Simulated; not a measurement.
Consider the strain energy of GaN, cell A over cell B. The value is E(A) − E(B), in meV per atom.

A: GaN (wurtzite, P6₃mc), 4 atoms in the cell, strained: lattice held at the given values, k-point mesh 11×11×6 on the run's own vectors.
```
GaN
1.0
    3.06137     0.00000     0.00000
   -1.53069     2.65123     0.00000
    0.00000     0.00000     5.29621
Ga N
2 2
Direct
  0.66667   0.33333   0.50478
  0.33333   0.66667   0.00478
  0.66667   0.33333   0.87022
  0.33333   0.66667   0.37022
```

B: GaN (wurtzite, P6₃mc), 4 atoms in the cell, strained: lattice held at the given values, k-point mesh 11×11×6 on the run's own vectors.
```
GaN
1.0
    3.18893     0.00000     0.00000
   -1.59446     2.76169     0.00000
    0.00000     0.00000     5.19236
Ga N
2 2
Direct
  0.66667   0.33333   0.49908
  0.33333   0.66667   0.99908
  0.66667   0.33333   0.87592
  0.33333   0.66667   0.37592
```

Plane-wave PAW calculations with the program, its PAW set soft_1, cutoff 420 eV, 500 eV for r2SCAN. The structures are at rest with PBE, within the held lattices; other levels are single points on them. HSE06 runs on coarser k-point meshes, mended by the PBE difference between the two meshes. Neutral cells; Fermi-Dirac smearing of at most 0.05 eV in the solids, energies taken to zero width. The lattices are those relaxed with PBE or held as stated, so at other levels the solids can be strained, which adds to the spread. A dispersion term (D3(BJ), or D4 for r2SCAN) was computed beside these levels and is taken off wherever the name lacks it. Nuclei at rest; no vibrational terms.

Task: What is the computed value (r2SCAN)?

Result: 51 meV/atom for A less B, so GaN (wurtzite, P6₃mc) (B) lies lower.

Task: How does the value move with the functional?

Result: 
| Method | value (meV/atom) | less r2SCAN |
|---|---|---|
| PBE | 75 | 24 |
| HSE06 | 53 | 2 |

The levels shown span 24 meV/atom, from r2SCAN (51) to PBE (75).
